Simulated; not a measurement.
Levels about the gap of amorphous Ta8Si10O40 (58 atoms in a cell of 826 Å³, 4.76 g/cm³; zone centre alone, so wide bands show as single levels with stretches between that a denser mesh fills), at the geometry that PBE relaxed, where it gives 0.2 GPa on a denser mesh. The participation number counts the atoms over which a state spreads; weights are charges in smoothed Voronoi cells. The levels come from a single point, so bond lengths are those of that geometry. Method of the levels: PBE, scalar-relativistic without spin-orbit coupling. Sampling: the zone centre alone; Fermi-Dirac width 0.02 eV; no spin polarisation. The levels at both edges of the gap spread over a good part of this small cell, so their participation numbers alone don't tell band-tail or defect states from extended ones.

It comes from a melt-quench run on a machine-learned potential (CHGNet), relaxed afterwards by DFT. O atoms were pushed apart under 1.9 Å during the dynamics, to hinder bonds among them. The hot cell started wider than the set density and was brought back towards it in steps. It is the lowest in DFT energy of 2 quenches. It is a model cell: composition and starting density were chosen by hand, and all elements were melted together. No dispersion term was used. Its density started from a set value of 4.76 and ended at 4.76 g/cm³. The simulated quench (nominally 1400 K/ps over its main leg) is rapid and tends to freeze in more defects than a deposited or slowly cooled glass has. A cell of this size samples the disorder only roughly. The volume was held where the preparation left it and the shape relaxed, at a PBE pressure of 0.2 GPa.

```tsv
E - E(highest filled), eV	filling	participation number	largest on	weight O	weight Ta	weight Si
-0.36	filled	19.5	O, 3 neighbours	0.96	0.03	0.01
-0.33	filled	23.5	O, 2 neighbours	0.96	0.02	0.02
-0.28	filled	17.6	O, 2 neighbours	0.96	0.02	0.02
-0.26	filled	10.5	O, 2 neighbours	0.96	0.01	0.02
-0.13	filled	5.9	O, 2 neighbours	0.96	0.02	0.02
-0.11	filled	13.7	O, 2 neighbours	0.96	0.03	0.02
0.00	filled	10.7	O, 2 neighbours	0.97	0.01	0.02
3.79	empty	11.9	Ta, 5 neighbours	0.34	0.64	0.02
3.84	empty	10.2	Ta, 5 neighbours	0.35	0.63	0.02
3.98	empty	10.3	Ta, 6 neighbours	0.36	0.62	0.02
4.04	empty	14.6	Ta, 6 neighbours	0.35	0.63	0.02
4.18	empty	9.0	Ta, 6 neighbours	0.37	0.61	0.02
4.29	empty	8.0	Ta, 6 neighbours	0.34	0.62	0.03
4.40	empty	10.1	Ta, 5 neighbours	0.37	0.59	0.03
```

Most localised among these is the filled level at -0.13 eV, with its largest weight on an O atom, which has 2 neighbours (Ta 1.91 Å, Ta 2.04 Å).
